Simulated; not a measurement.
(SiC)2/(AlN)4 wurtzite (0001) superlattice on SiC (SiC held in this type, which need not be the stable form)

A (0001) superlattice of 2 layers of SiC and 4 of AlN (both in the wurtzite type), in-plane lattice that of SiC; both interfaces are abrupt, without mixing of atoms (Si–N bonds at one, with electrons to spare, and Al–C bonds at the other, short of electrons); the cell holds Si2C2Al4N4 (SiC held in this type, which need not be the stable form).

Method: PBE (plane waves to 420 eV, PAW). Spin–orbit coupling is left out; PBE gaps are too small against experiment. Its k-point mesh 9×9×2, Fermi–Dirac width 0.01 eV.

The period comes out as 15.21 Å and the in-plane lattice vector is 3.092 Å. The strain of bulk AlN held on this lattice, in plane and along the normal is -1.22 %, then +0.65 % and the PBE gap of the superlattice over the mesh and listed points off it is closed, bands overlapping by 0.7 eV.

```xyz
12
Lattice="3.0919 0.0000 0.0000 -1.5460 2.6777 0.0000 0.0000 0.0000 15.2089" Properties=species:S:1:pos:R:3 pbc="T T T"
Si     0.0000     1.7851     0.0605
C      0.0000     1.7851     1.8604
Si     1.5460     0.8926     2.6065
C      1.5460     0.8926     4.3905
Al     0.0000     1.7851     5.0854
N      0.0000     1.7851     7.0593
Al     1.5460     0.8926     7.5855
N      1.5460     0.8926     9.5565
Al     0.0000     1.7851    10.0831
N      0.0000     1.7851    12.0554
Al     1.5460     0.8926    12.5792
N      1.5460     0.8926    14.5772
```
